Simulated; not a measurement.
Start from SnSe in the GeS type structure (space group Pnma, No. 62).

```yaml
crystal:
  lattice:
    - [11.23008, 0.00000, 0.00000]
    - [0.00000, 4.11174, 0.00000]
    - [0.00000, 0.00000, 4.23722]
  atoms:
    - { symbol: Sn, position: [0.61668, 0.75000, 0.57229] }
    - { symbol: Sn, position: [0.88332, 0.25000, 0.07229] }
    - { symbol: Sn, position: [0.38332, 0.25000, 0.42771] }
    - { symbol: Sn, position: [0.11668, 0.75000, 0.92771] }
    - { symbol: Se, position: [0.35902, 0.75000, 0.98071] }
    - { symbol: Se, position: [0.14098, 0.25000, 0.48071] }
    - { symbol: Se, position: [0.64098, 0.25000, 0.01929] }
    - { symbol: Se, position: [0.85902, 0.75000, 0.51929] }
```

Level of theory: PBEsol-D3(BJ), no spin-orbit coupling.

One change was made to it. Results:

| quantity | base | after |
|---|---|---|
| band gap | 0.21 eV | zero |
| density | 6.71 g/cm³ | 6.96 g/cm³ |
| shortest interatomic distance | 2.731 Å | 2.712 Å |

Problem. Which of these changes matches the shifts?
A. pressure 9 GPa
B. pressure 60 GPa
C. pressure 18 GPa
D. pressure 30 GPa
E. pressure 1.8 GPa

Solution. E, pressure 1.8 GPa. For comparison, the density in the other runs: pressure 18 GPa gives 8.28 g/cm³; pressure 30 GPa gives 8.94 g/cm³; pressure 60 GPa gives 10.30 g/cm³; pressure 9 GPa gives 7.66 g/cm³.

The mesh was chosen for an insulator and is coarse for the gapless case. From pressure 60 GPa on, the axis ratios lie over 15 % from the base's, so the cell there is far from its starting form. Load acts through the strain it causes; cell and atoms are relaxed under it. Stability against distortions was not tested. Competing high-pressure phases were not computed. The final runs are not spin-polarised. Along this pressure series the structure jumps between pressure 1.8 GPa and pressure 4.2 GPa; cells beyond that are another form of it. The D3 term's C6 switches between coordination references near this geometry, which can add small steps to energies. The zero or small gap of SnSe can change with the level of theory.
